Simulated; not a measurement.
## MoN, thickness series

Take MoN in the rock salt structure (space group Fm-3m, No. 225; a model cell, its experimental status unchecked) as the base.

```
CELL_PARAMETERS angstrom
      0.00000     2.14636     2.14636
      2.14636     0.00000     2.14636
      2.14636     2.14636     0.00000
ATOMIC_POSITIONS crystal
  N  0.00000 0.00000 0.00000
  Mo 0.50000 0.50000 0.50000
```

Cartesian axes are those of the cell as printed.

Free-standing slabs (2 atom(s) a layer) normal to the z axis with 15 Å of vacuum; in-plane cell held at bulk.

Calculations: PBEsol, spin-orbit coupling left out.

Notes on the quantities. layer's space group: with vacuum.

| change | layer's space group | thickness between the outermost nuclei | shortest interatomic distance |
|---|---|---|---|
| base | – | – | 2.146 Å |
| 1 layer | P4/mmm (No. 123) | – | 2.146 Å |
| 2 layers | P4/nmm (No. 129) | 2.32 Å | 2.061 Å |
| 3 layers | P4/mmm (No. 123) | 4.63 Å | 2.014 Å |
| 4 layers | P4/nmm (No. 129) | 6.86 Å | 2.028 Å |
| 5 layers | P4/mmm (No. 123) | 9.05 Å | 1.996 Å |
| 6 layers | P4/nmm (No. 129) | 11.29 Å | 2.042 Å |
| 7 layers | P4/mmm (No. 123) | 14.06 Å | 2.015 Å |

The shortest distance doesn't change smoothly with thickness. The 7-layer slab relaxed to a more expanded stacking than the thinner ones, so its thickness lies above their trend.

 

Whether these cells are dynamically stable was not tested. The final runs are not spin-polarised. An odd electron count without spin: MoN. MoN has a high density of states at the Fermi level and may be magnetic at this level.
